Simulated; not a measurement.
BAs: energy against strain

BAs (zinc blende, F-43m, 13.904 Å³/atom at rest, cube axes along x, y and z) under a strain ε along a cube axis (axis z), the other axes held. PBE in a plane-wave DFT program (PAW, default set), 420 eV, 12×12×12 Γ-centred mesh, Fermi-Dirac smearing 0.05 eV; ions are relaxed within the symmetry of each cell.

Here s stands for strain and y for E less E0.

| strain (%) | E less E0 (meV/atom) |
|---|---|
| -3.00 | ? |
| -1.50 | 2.65 |
| -1.00 | 1.18 |
| -0.50 | 0.30 |
| 0.00 | 0.00 |
| 0.50 | 0.29 |
| 1.00 | 1.15 |
| 1.50 | 2.58 |

The 7 complete rows are fitted with a parabola, y against s. Least squares gives y = 0.003 - 0.0200·s + 1.1610·s². Residuals (row less fit): 0.005, -0.004, -0.003, -0.003, 0.007, 0.006, -0.005; standard error 0.006 (degrees of freedom: 4). Twice the quadratic coefficient over the volume, 2 × 1.1610 meV × 10⁴ × 0.1602 / 13.904 Å³, is the elastic constant C11 = 268 ± 0.7 GPa.

Q: Estimate the missing y (s = -3.00); what did the run itself give?

A: y = 0.003 - 0.0200 × (-3.0) + 1.1610 × (-3.0)² = 10.512 meV/atom. The calculation gives 10.70 meV/atom, 0.188 meV/atom above the prediction (1.8 % of the range of y in the table). The row lies outside the fitted rows, so this is an extrapolation. From the scatter of the fitted rows alone, a prediction at this place has a standard error of 0.025 meV/atom, so the miss is 7.5 times that.

One order more, fitted to all 13 runs of the series, follows each within 0.01, so the miss is the next term of a smooth law. Rows are the converged runs of the series near zero and its far end; series whose fitted rows scatter by over a few per cent of the range, as at a crossing or softening among them, aren't shown in this form. Most that stay on the fit to the last digits aren't either.
